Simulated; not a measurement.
The reference is Yb in the fcc (Cu type) structure (space group Fm-3m, No. 225; a = 5.0692 Å). Axes: x, y, z lie along the cube axes.

Calculations: PBEsol (PAW; 420 eV plane waves; no spin-orbit coupling).

Strains are applied to the cell and any free atomic positions relax; under biaxial strain the out-of-plane vector relaxes too.

One change was made to it. Results:

| quantity | base | after |
|---|---|---|
| energy relative to the base (free energy F) | 0 meV/atom | +1.8 meV/atom |
| pressure (mean of the normal stresses, compression positive) | 0.0 GPa | 0.6 GPa |
| shortest interatomic distance | 358.4 pm | 353.4 pm |

Task: What was done to the base?
(A) biaxial strain −4.66 %, plane normal [110], relaxed out of plane
(B) uniaxial strain ε_yy = −2.84 %
(C) uniaxial strain ε_yy = −0.80 %

Result: B, uniaxial strain ε_yy = −2.84 %. For comparison, the energy relative to the base in the other runs: uniaxial strain ε_yy = −0.80 % gives +0.1 meV/atom; biaxial strain −4.66 %, plane normal [110], relaxed out of plane gives +23 meV/atom.

The state of the 4f shell was not checked for lower solutions. No phonon test of stability was made. Seeded moments were not kept for the base. All final runs are without spin polarisation.
